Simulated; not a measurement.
Data:

Host crystal: monoclinic ZrO2, with a band gap (PBE, scalar-relativistic without spin-orbit coupling).

End structure of SiH3 on the 1x1 (100) surface of monoclinic ZrO2 (cut with top plane 2 O), one in a 1x1 cell, started at the site 'bridge O-O (span 5.2 Å)':

```
CELL_PARAMETERS angstrom
      5.24177     0.00000     0.00000
      0.00000     5.37884     0.00000
      0.00000     0.00000    29.00000
ATOMIC_POSITIONS crystal
  O  0.19624 0.87249 0.33776
  O  0.30376 0.37249 0.33776
  Zr 0.07348 0.16444 0.37438
  Zr 0.42652 0.66444 0.37438
  O  0.74107 0.90195 0.40069
  O  0.75893 0.40195 0.40069
  O  0.24260 0.43749 0.42438
  O  0.25740 0.93749 0.42438
  Zr 0.55443 0.17422 0.45111
  Zr 0.94557 0.67422 0.45111
  O  0.66766 0.50149 0.48762
  O  0.83234 0.00149 0.48762
  O  0.17386 0.67960 0.51142
  O  0.33586 0.16862 0.51340
  Zr 0.05035 0.99625 0.54853
  Zr 0.44191 0.48803 0.54891
  O  0.74212 0.73791 0.57350
  O  0.75482 0.24840 0.57735
  O  0.25699 0.24717 0.60409
  O  0.24729 0.75115 0.60152
  Zr 0.57425 0.97800 0.62328
  Zr 0.94869 0.50463 0.62189
  O  0.79652 0.21824 0.66852
  O  0.73163 0.72066 0.66321
  Si 0.91739 0.14035 0.71968
  H  0.01847 0.37427 0.74088
  H  0.71967 0.02875 0.75025
  H  0.13868 0.96614 0.71412
```

Model: 28-atom slab, 9.4 Å thick at the start under the adsorbate (thin: gaps and levels are the slab's own), 4x4x1 mesh, Fermi-Dirac 0.01 eV, dipole correction, single point; no symmetry held, on the structure that PBE left; spin-polarised, ending with about 0.1 μB a cell, a value that depends on the mesh; orders that need a larger cell were not tried, no spin-orbit, no U, no dispersion correction. The slab shows no gap over 0.04 eV on its mesh. The program's check for a lower electronic state was not made. At the end it is bonded to O. In PBE this state lies 0.08 eV over the lowest of the starts that converged ('bridge O-O (span 5.4 Å)').

A negative adsorption energy means that the adsorbate is more stable on the surface than in its reference.

Problem. What is the computed work function of the top face (r2SCAN, at the PBE geometry and the start's symmetry)?

Solution. 2.85 eV

Problem. Give the adsorption energy against SiH4(g) − ½ H2(g) at the same level at the level r2SCAN, at the PBE geometry and the start's symmetry.

Solution. 0.061 eV

Problem. What change of the step from the bottom to the top vacuum level, against the clean slab does r2SCAN, at the PBE geometry and the start's symmetry give?

Solution. -1.25 eV
